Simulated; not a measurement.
Work function of faces of hcp Os in PBE and in r2SCAN, in the program (plane waves, PAW). Symmetric slabs relaxed with PBE from ideal cuts in 1x1 cells (the lowest computed cut and spin start of each face; real faces may reconstruct in larger cells); r2SCAN values are single points on them, with the bulk at the same level. No spin-orbit coupling, no U.

```csv
face,PBE (eV),r2SCAN (eV)
(0001),5.31,5.36
(10-10),5.07,5.11
(10-11),5.24,5.29
(10-12),4.85,?
(11-20),4.78,4.81
(11-21),4.68,4.70
(11-22),4.94,4.98
(11-23),4.73,4.76
(20-21),5.16,5.21
```

Q: Fit a straight line y = a·x + b by least squares to the 8 complete rows (x: PBE (eV); y: r2SCAN (eV)).

A: the means are x̄ = 4.9887 and ȳ = 5.0275; Σ(x − x̄)² = 0.41049 and Σ(x − x̄)(y − ȳ) = 0.42878, so a = 1.045 and b = ȳ − a·x̄ = -0.184. The largest residual is 0.005.

Q: What does the line predict for the withheld row, (10-12), and what did the calculation give?

A: the line gives 4.88; the calculation gave 4.88, a miss of 0.00, of the size of the fitted rows' scatter and rounding.

The program is a first-principles code.
